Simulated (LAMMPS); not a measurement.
System: Cu (fcc), 4000 atoms, heated as the crystal at 1630 K and 0 GPa, then held at fixed volume, where the pressure averaged 1.8 GPa. The MSD is from the fixed-volume part.

All values are model results, not measurements: classical MD, pair style eam/alloy, file Cu_mishin1.eam.alloy (LAMMPS).

```csv
t (ps),MSD (Å²)
0.1000,0.332
0.2000,0.646
0.3000,0.926
0.4000,1.20
0.5000,1.47
0.6000,1.75
0.7000,2.02
0.8000,2.29
0.9000,2.57
1.000,2.85
1.200,3.41
1.400,3.97
1.600,4.53
1.800,5.09
2.100,5.94
2.400,6.78
2.700,7.63
3.100,8.75
3.600,10.2
4.100,11.6
4.700,13.3
5.400,15.3
6.200,17.6
7.000,19.9
8.000,22.8
9.200,26.4
10.50,30.2
12.00,34.6
13.70,39.6
15.70,45.4
18.00,52.0
```

Task: Extract the state found, the self-diffusion coefficient of Cu (not corrected for cell size).

Result: In three dimensions D is one sixth of the slope of the MSD at long times (fitted over 20 to 60 % of the run); 1 Å²/ps is 1e-4 cm²/s. state found: liquid; self-diffusion coefficient of Cu (not corrected for cell size): (4.9 ± 0.1) × 10^-5 cm²/s.

Caution: the enthalpy still drifted during the constant-pressure average that set the volume, so the liquid was held at 1.8 GPa, and D belongs to that pressure, not to 0 GPa.
